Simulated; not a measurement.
## zinc-blende BN: the defect B vacancy + 1 H

Calculation: PBE, PAW (plane waves to 420 eV). A 2×2×2 supercell of 64 sites was used; the energies come from a 2×2×2 shifted sampling of its zone. Sites at the start: the B site; 1 H on the vacancy's neighbours. Energies of charged states are corrected for periodic images (point charge plus alignment at distant sites). Dielectric constants: PBE linear response of the host. Host gap at this level: 4.46 eV. These values are not converged in cell size to better than tenths of an eV. Levels are measured in PBE's own, too narrow, gap. Spin–orbit coupling is left out. Each state is the lowest found from its start.

Formation energies E_f are given with the Fermi level at the valence-band maximum. Chemical conditions: N-rich (Δμ(B) = -2.35 eV, Δμ(H) = -0.34 eV, bounded by NH3 molecule; only phases computed here count, gases as isolated molecules at 0 K). Reference phases: B: alpha boron, H: H2 molecule in a box.

```tsv
charge	moment (μB)	largest move off a lattice site (Å)	image correction with alignment (eV)	E_f, N-rich (eV)	above the lowest spin state (eV)
+1†	fractional	0.17	-0.03	–	0.00
0†	fractional	0.15	0.00	4.02	0.00
0†	not spin-polarised	0.14	0.00	4.08	0.06
−1†	1.0	0.13	0.58	–	0.00
−2	not spin-polarised	0.12	1.79	7.08	0.00
```

† Not settled in this cell, so no level is given: charge +1: fractional moment, level within 0.1 eV of a band edge or past it; charge 0: fractional moment, or without spin polarisation a level filled in part; charge −1: a level filled in part.

Starting moments that weren't kept: charge +1 began with 1 μB and ended with 0.5; charge 0 began with 2 μB and ended with 0.5.

Flagged in the runs: a doubtful potential alignment.
